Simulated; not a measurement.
**Effect of tensor shear ε_xz = +1.43 % on Ti**

Consider Ti in the hcp (Mg type) structure (space group P6_3/mmc, No. 194; a = 2.9398 Å, c = 4.6540 Å; relaxed with 0.1 eV smearing). Axes: x lies along a and z along c of the hexagonal cell.

One thing is altered: tensor shear ε_xz = +1.43 % (engineering shear γ = 0.0286); the atoms relax in the strained cell.

All numbers come from DFT with PBE, PAW potentials and a 420 eV plane-wave cutoff, no SOC. Γ-centred 23×23×13 mesh, Fermi–Dirac width 0.1 eV.

```csv
quantity,base,changed,shift
volume per atom,17.42 Å³,17.41 Å³,-0.004 Å³
shortest interatomic distance,2.880 Å,2.846 Å,-0.034 Å
energy relative to the base (free energy F),0 meV/atom,+1.8 meV/atom,+1.8 meV/atom
"pressure (mean of the normal stresses, compression positive)",0.0 GPa,0.0 GPa,0.0 GPa
band gap,zero,zero,–
"stress (xx, yy, zz, yz, xz, xy; compression positive)",–,"(0.0, 0.0, 0.0, 0.0, -1.1, 0.0) GPa",–
```

Final structure:

```
Ti
1.0
    2.93978     0.00000     0.04204
   -1.46989     2.54592    -0.02102
    0.06655     0.00000     4.65400
Ti
2
Direct
  0.66667   0.33333   0.75000
  0.33333   0.66667   0.25000
```

Whether these cells are dynamically stable was not tested. The final runs are not spin-polarised.
